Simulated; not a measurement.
# Effective masses and thermopower of ZnTe (I-4m2)

Consider the following.

```xyz
2
Lattice="0.0000 2.9885 3.1644 2.9885 0.0000 3.1644 2.9885 2.9885 0.0000" Properties=species:S:1:pos:R:3 pbc="T T T"
Zn     2.9885     2.9885     3.1644
Te     1.4943     1.4943     1.5822
```

Calculation: PBEsol with spin-orbit coupling, rigid bands (plane waves, PAW). Condition of this run: uniaxial stress zz = -2 GPa (compression positive) (the target of the relaxation). Cell: cell and atoms relaxed with PBEsol, then loaded as said.

```yaml
band_gap: 0.80 eV
electron conductivity mass (300 K, dilute): 0.081 (x), 0.081 (y), 0.085 (z) mₑ
hole conductivity mass (300 K, dilute): 0.25 (x), 0.25 (y), 0.54 (z) mₑ
effective density of states N_c (300 K): 5.4e17 cm⁻³
effective density of states N_v (300 K): 3.4e18 cm⁻³
density_of_states_mass_electrons: 0.077 mₑ
density_of_states_mass_holes: 0.26 mₑ
Seebeck coefficient, n-type 1e19 cm⁻³, 300 K: -55 μV/K
Seebeck coefficient, p-type 1e19 cm⁻³, 300 K: 180 μV/K
best p-type power factor at 300 K for τ = 10 fs (best axis; densities from 1e16 to 1e21 cm⁻³ tried, whether or not they can be reached): 4.9 μW/(cm·K²) at 3e20 cm⁻³
```

Rigid bands; masses and Seebeck coefficients take one relaxation time τ for all states and one kind of carrier; polarons and phonon drag are left out.
